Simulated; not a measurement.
For Hf (Im-3m, No. 229, 1 atom in the cell; start COD 1522789; high-temperature phase), LDA (plane waves, PAW) gives:

| Property | Value |
|---|---|
| lattice parameter a | 3.443 Å |
| bulk modulus B0 | 115 GPa |
| cohesive energy | 7.38 eV/atom |

Q: What does r²SCAN (plane waves, PAW) give for the same quantities?

A: 
- lattice constant a: 3.539 Å (increases by 2.8 %)
- bulk modulus: 101 GPa (drops by 12 %)
- cohesive energy: 6.15 eV/atom (decreases by 1.23 eV/atom)

Changes are worked out from the printed values.

Unless a cell is named, each level is at its own relaxed cell (LDA 20.42, r²SCAN 22.17 Å³/atom).

Levels without +SOC leave out spin–orbit coupling, which shifts energies and cells of such heavy elements.

Caveats: the bulk modulus is −V dP/dV from two relaxed cells at ±2 % in volume (LDA, r²SCAN); the relaxation could not lower the start's symmetry, so the cell can be a saddle point above a distorted one (LDA, r²SCAN). The program's density-functional and Hartree–Fock values are scalar-relativistic unless marked +SOC, with PAW data made under PBE.
